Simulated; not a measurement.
This concerns the reaction energy. Reaction: GaP (zinc blende) + 1/4 As4 (gas) → GaAs (zinc blende) + 1/4 P4 (gas). A negative value means that the right-hand side lies lower.

GaAs (zinc blende, F-43m), 2 atoms in the cell, k-point mesh 10×10×10 on the run's own vectors.
```yaml
crystal:
  lattice:
    - [0.00000, 2.87303, 2.87303]
    - [2.87303, 0.00000, 2.87303]
    - [2.87303, 2.87303, 0.00000]
  atoms:
    - { symbol: Ga, position: [0.00000, 0.00000, 0.00000] }
    - { symbol: As, position: [0.25000, 0.25000, 0.25000] }
```

GaP (zinc blende, F-43m), 2 atoms in the cell, k-point mesh 10×10×10 on the run's own vectors.
```
CELL_PARAMETERS angstrom
      0.00000     2.75285     2.75285
      2.75285     0.00000     2.75285
      2.75285     2.75285     0.00000
ATOMIC_POSITIONS crystal
  Ga 0.00000 0.00000 0.00000
  P  0.25000 0.25000 0.25000
```

An isolated P4 molecule (singlet) in a box of 13 × 13 × 14 Å.
```xyz
4

P      0.7803     0.7803     0.7803
P      0.7803    -0.7803    -0.7803
P     -0.7803     0.7803    -0.7803
P     -0.7803    -0.7803     0.7803
```

An isolated As4 molecule (singlet) in a box of 13 × 13 × 14 Å.
```xyz
4

As     0.8667     0.8667     0.8667
As     0.8667    -0.8667    -0.8667
As    -0.8667     0.8667    -0.8667
As    -0.8667    -0.8667     0.8667
```

Plane-wave PAW calculations with the program, its PAW set soft_1, cutoff 420 eV. The structures are at rest with PBE; other levels are single points on them. HSE06 runs on coarser k-point meshes, mended by the PBE difference between the two meshes. Neutral cells; Fermi-Dirac smearing of at most 0.05 eV in the solids, energies taken to zero width. The lattices are those relaxed with PBE, so at other levels the solids can be strained, which adds to the spread. A dispersion term (D3(BJ), or D4 for r2SCAN) was computed beside these levels and is taken off wherever the name lacks it. Static lattices, no vibrational contributions. PBE makes the gap of GaAs (zinc blende) much too small, so the smearing can leave levels at the band edges partly filled; this doesn't make it a metal.

### Question
What is the computed value (HSE06)?

### Answer
0.10 eV, for GaP (zinc blende) + 1/4 As4 (gas) → GaAs (zinc blende) + 1/4 P4 (gas).

### Question
What do the other levels give, and how wide is the spread?

### Answer
| Method | value (eV) | less HSE06 |
|---|---|---|
| PBE | 0.12 | 0.02 |

The levels span only 0.02 eV, too little to tell them apart.
